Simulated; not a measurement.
A 95-atom cell of O vacancy + N on the O site + N on the O site in polar orthorhombic ZrO2, charge +1, off equilibrium (a step of a relaxation). These are PBE, PAW (plane waves to 420 eV) values and carry that method's errors. 2×2×2 shifted k-points, spin-polarised from a moment of 1 μB. The relaxation began from the geometry relaxed at the charge before, with small random moves.

```
95
Lattice="10.648 0.000 0.000 0.000 10.196 0.000 0.000 0.000 10.256" Properties=species:S:1:pos:R:3 pbc="T T T"
Zr     0.125     1.487     1.166
Zr     2.645     1.514     3.979
Zr     2.772     3.697     1.409
Zr     5.210     3.786     3.934
O      1.198     2.780    -0.013
N      1.374     2.451     2.631
O      1.859     0.301     0.527
O      3.355     4.715     3.234
O      3.833     2.365     0.115
O      4.180     2.389     2.668
O      4.585     4.760     0.626
Zr     0.189     1.354     6.437
Zr     2.525     1.368     9.012
Zr     2.841     3.788     6.503
Zr     5.154     3.773     9.066
O      0.740     0.327     8.221
O      1.265     2.782     5.240
O      1.472     2.710     7.739
O      1.856     0.257     5.535
O      3.379     4.771     8.317
O      3.963     2.432     5.263
O      4.139     2.379     7.795
O      4.627     4.797     5.738
Zr     0.154     6.424     1.314
Zr     2.490     6.449     3.904
Zr     2.791     8.853     1.285
Zr     5.141     8.825     3.892
O      0.736     5.421     3.147
O      1.178     7.773     0.054
O      1.365     7.968     2.673
O      1.948     5.434     0.648
N      3.309     9.905     3.098
O      3.893     7.469     0.040
O      4.057     7.436     2.620
O      4.579     9.886     0.574
Zr     0.174     6.399     6.510
Zr     2.511     6.460     9.055
Zr     2.812     8.842     6.453
Zr     5.159     8.842     9.014
O      0.742     5.430     8.296
O      1.200     7.770     5.222
O      1.478     7.829     7.772
O      1.977     5.457     5.749
O      3.387     9.883     8.243
O      3.865     7.498     5.175
O      4.123     7.487     7.737
O      4.585     9.896     5.688
Zr     5.497     1.361     1.325
Zr     7.835     1.365     3.864
Zr     8.124     3.762     1.328
Zr    10.515     3.670     3.842
O      6.084     0.313     3.131
O      6.521     2.722     0.055
O      6.781     2.742     2.621
O      7.275     0.342     0.586
O      8.711     4.727     3.155
O      9.177     2.416     0.002
O      9.393     2.336     2.560
O      9.912     4.772     0.559
Zr     5.521     1.375     6.476
Zr     7.815     1.359     9.002
Zr     8.180     3.732     6.420
Zr    10.456     3.760     8.962
O      6.059     0.326     8.266
O      6.590     2.726     5.175
O      6.798     2.732     7.739
O      7.274     0.329     5.693
O      8.709     4.788     8.242
O      9.245     2.343     5.134
O      9.445     2.370     7.710
O      9.959     4.736     5.724
Zr     5.470     6.477     1.301
Zr     7.780     6.421     3.868
Zr     8.163     8.849     1.320
Zr    10.373     8.637     3.997
O      6.033     5.456     3.133
O      6.534     7.848     0.048
O      6.759     7.853     2.613
O      7.250     5.444     0.586
O      8.927     9.905     3.128
O      9.180     7.486     0.064
O      9.370     7.390     2.634
O      9.943     9.871     0.585
Zr     5.508     6.474     6.471
Zr     7.825     6.464     9.022
Zr     8.138     8.860     6.480
Zr    10.499     8.853     9.027
O      6.043     5.446     8.301
O      6.550     7.821     5.191
O      6.788     7.831     7.754
O      7.263     5.415     5.693
O      8.714     9.872     8.274
O      9.189     7.433     5.188
O      9.455     7.482     7.754
O      9.918     9.843     5.688
```

Which atoms (counted from 1) feel the largest forces, and how much energy is released by the end of this relaxation?


```tsv
atom	Fx	Fy	Fz	size (eV/Å)
O47	0.05	0.13	0.20	0.24
O19	-0.01	0.13	-0.17	0.21
Zr60	-0.07	-0.18	-0.05	0.20
Zr24	-0.03	-0.11	0.16	0.19
```
Relaxation lowers the energy by 0.040 eV.
